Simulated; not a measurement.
TlBr: energy against strain

TlBr (CsCl type, Pm-3m, 33.294 Å³/atom at rest) under an equal strain ε in the (111) plane with the normal axis free, as in a coherent film. PBE in a plane-wave DFT program (PAW, default set), 420 eV, 8×8×8 Γ-centred mesh, Fermi-Dirac smearing 0.05 eV; ions are relaxed within the symmetry of each cell.

Here s stands for strain and y for E less E0.

```csv
strain (%),E less E0 (meV/atom)
-2.50,?
-1.25,0.72
-0.83,0.32
-0.42,0.08
0.00,0.00
0.42,0.09
0.83,0.34
1.25,0.77
```

Q: Using a parabola, estimate the missing y at s = -2.50 from the other rows, showing the fit.

A: Least squares gives y = 0.001 + 0.0172·s + 0.4764·s². Residuals (row less fit): -0.004, 0.005, 0.002, -0.001, -0.002, -0.003, 0.003; standard error 0.004 (degrees of freedom: 4). Twice the quadratic coefficient over the volume, 2 × 0.4764 meV × 10⁴ × 0.1602 / 33.294 Å³, is twice the biaxial elastic modulus of this plane = 46 ± 0.3 GPa. At the withheld row, y = 0.001 + 0.0172 × (-2.50) + 0.4764 × (-2.50)² = 2.935 meV/atom. The calculation gives 2.72 meV/atom, 0.215 meV/atom below the prediction (7.9 % of the range of y in the table). The row lies outside the fitted rows, so this is an extrapolation. The fitted rows scatter only by rounding.

One order more, fitted to all 13 runs of the series, follows each within 0.02, so the miss is the next term of a smooth law. The primitive cell can neither tilt nor turn polar against its symmetry, as such crystals can under strain. Rows are the converged runs of the series near zero and its far end; series whose fitted rows scatter by over a few per cent of the range, as at a crossing or softening among them, aren't shown in this form. Most that stay on the fit to the last digits aren't either.
